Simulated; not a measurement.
Take ZrO₂ in the fluorite structure (space group Fm-3m, No. 225; a = 5.116 Å) as the base. Axes: x, y, z lie along the cube axes.

Perturbation: biaxial strain +3.19 %, plane normal [111], relaxed out of plane (Cartesian); in-plane vectors clamped, the third vector and the atoms free.

Levels (PAW): PBE (420 eV, no spin-orbit coupling); r2SCAN (500 eV, no SOC).

The geometry is relaxed with PBE.

- PBE lowest conduction level above the VBM at special points: Γ 3.27 eV; L 3.61 eV; F 3.68 eV; S₂ 3.83 eV
- PBE pressure: -5.28 GPa
- PBE smallest direct gap: 3.68 eV

With r2SCAN at the same geometry, the lowest conduction level above the VBM at special points becomes Γ 3.78 eV; L 4.09 eV; F 4.15 eV; S₂ 4.29 eV (PBE: Γ 3.27 eV; L 3.61 eV; F 3.68 eV; S₂ 3.83 eV); the pressure becomes more negative by 3.97 GPa, from -5.28 GPa to -9.25 GPa; the smallest direct gap goes up by 0.47 eV, from 3.68 eV to 4.15 eV.

Single points use the geometry relaxed with PBE. Their cutoffs differ, which shifts pressures a little. Whether these cells are dynamically stable was not tested. This is not the structure that ZrO2 has at room temperature and ambient pressure. k-point labels follow each cell's own Brillouin zone.
